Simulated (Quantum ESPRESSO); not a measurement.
Quantum ESPRESSO run on HgTe (F-43m, 2 atoms in the cell): self-consistent single point.

Computed with PBE, PseudoDojo standard norm-conserving (PBE) pseudopotentials (plane waves; Quantum ESPRESSO 7.5).

The change in words: lattice scaled by 0.98. Reference geometry:
```
CELL_PARAMETERS angstrom
      0.00000     3.34526     3.34526
      3.34526     0.00000     3.34526
      3.34526     3.34526     0.00000
ATOMIC_POSITIONS crystal
  Hg 0.00000 0.00000 0.00000
  Te 0.25000 0.25000 0.25000
```

Reference input (self-consistent single point, DFT, PBE, plane waves, PseudoDojo standard norm-conserving (PBE) pseudopotentials): ecutwfc = 85 Ry; occupations = smearing; smearing = gauss; degauss = 0.0147 Ry; potentials = {Hg: Hg.upf, Te: Te.upf}; K_POINTS = automatic 7 7 7 0 0 0; conv_thr = 1e-10 Ry; mixing_beta = 0.3. This run's input differs from it in these lines:

```diff
@@ -30,5 +30,5 @@
 CELL_PARAMETERS angstrom
-   0.000000000     3.345257000     3.345257000
-   3.345257000     0.000000000     3.345257000
-   3.345257000     3.345257000     0.000000000
+   0.000000000     3.278352000     3.278352000
+   3.278352000     0.000000000     3.278352000
+   3.278352000     3.278352000     0.000000000
```

The program printed (abridged):

```
     Self-consistent Calculation

     iteration #  1     ecut=    85.00 Ry     beta= 0.30

     Threshold (ethr) on eigenvalues was too large:
     Diagonalizing with lowered threshold

     total energy              =    -542.82969305 Ry
     estimated scf accuracy    <       0.05029826 Ry

     iteration #  2     ecut=    85.00 Ry     beta= 0.30

     total energy              =    -542.83485665 Ry
     estimated scf accuracy    <       0.00553879 Ry

     iteration #  3     ecut=    85.00 Ry     beta= 0.30

     total energy              =    -542.83519462 Ry
     estimated scf accuracy    <       0.00140659 Ry

   [... 6 blocks of this kind left out ...]

     iteration # 10     ecut=    85.00 Ry     beta= 0.30

     total energy              =    -542.83530139 Ry
     estimated scf accuracy    <          2.3E-10 Ry

     iteration # 11     ecut=    85.00 Ry     beta= 0.30
     End of self-consistent calculation

     the Fermi energy is     8.2938 ev

!    total energy              =    -542.83530139 Ry
     estimated scf accuracy    <          2.5E-11 Ry
     smearing contrib. (-TS)   =      -0.00010096 Ry
     internal energy E=F+TS    =    -542.83520043 Ry

     convergence has been achieved in  11 iterations

     Forces acting on atoms (cartesian axes, Ry/au):

     atom    1 type  1   force =     0.00000000    0.00000000    0.00000000
     atom    2 type  2   force =     0.00000000    0.00000000    0.00000000

     Total force =     0.000000     Total SCF correction =     0.000000

          total   stress  (Ry/bohr**3)                   (kbar)     P=       15.79
   0.00010731  -0.00000000  -0.00000000           15.79       -0.00       -0.00
  -0.00000000   0.00010731  -0.00000000           -0.00       15.79       -0.00
  -0.00000000  -0.00000000   0.00010731           -0.00       -0.00       15.79

   JOB DONE.
```

The run converged in 11 iterations. Against the reference run the free energy rises by 5.7 meV/atom and the pressure goes from -0.63 to 1.58 GPa.

The starting cell comes from a database of computed structures (which also holds hypothetical and non-ambient phases and stackings), without a prior relaxation at this level. Its lattice was rescaled by a random factor within 2.5 % of one. For this run, on top of that: lattice scaled by 0.98. The run gives no clean gap (levels at the Fermi energy touch, overlap or are partly filled at this smearing), which alone does not show that the compound is a metal.

Cost on one core of a shared machine: under a minute.
